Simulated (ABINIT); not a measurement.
**A short convergence ladder for Sn (Imma, 2 atoms in the cell)**

```yaml
crystal:
  lattice:
    - [-2.92374, 2.92374, 1.59477]
    - [2.92374, -2.92374, 1.59477]
    - [2.92374, 2.92374, -1.59477]
  atoms:
    - { symbol: Sn, position: [0.26568, 0.76568, 0.50000] }
    - { symbol: Sn, position: [0.00000, 0.00000, 0.00000] }
```

Base method: PBE, norm-conserving pseudopotentials (PseudoDojo nc-sr-05 PBE standard) (plane waves; ABINIT).

Base settings: pseudos = [Sn.upf]; ecut = 72 Ry; ixc = 11; occopt = 7; tsmear = 0.1 eV; ngkpt = 5 5 5; nshiftk = 1; shiftk = 0 0 0; potentials = PseudoDojo nc-sr-05 PBE standard; nband = 19.

The count of work is k-points × plane waves × bands × iterations; it is no time. 

**The k-point mesh**

Only quantities that move along the ladder and can be compared are tabulated.

```csv
ngkpt,free energy less the last step's (meV/atom),pressure (GPa),largest difference of a force vector from the last step's (eV/Å),count of work / last
2 2 2,-289.07,4.25,0.051,0.063
3 3 3,167.05,1.41,0.015,0.22
4 4 4,43.04,1.90,0.002,0.57
5 5 5,0.00,2.54,0.000,1.0
```

Coarsest ngkpt that holds the forces within 0.005 eV/Å of the last step, with all finer ones: 4 4 4; the step before is off by 0.015 eV/Å.

Coarsest ngkpt that holds the free energy within 5 meV/atom: not settled: the last two steps still differ by 43 meV/atom, over half the tolerance, so the ladder does not show it.

Coarsest ngkpt that holds the pressure within 1 GPa: not settled: the last two steps still differ by 0.64 GPa, over half the tolerance, so the ladder does not show it.

On the base run: the starting cell has typed, rounded lattice constants, without a prior relaxation at this level. Its lattice was rescaled by up to half a per cent. One atom was moved a little off its site on purpose. Without a gap this mesh is coarse (it stands for a supercell whose shortest vector is 16 Å).
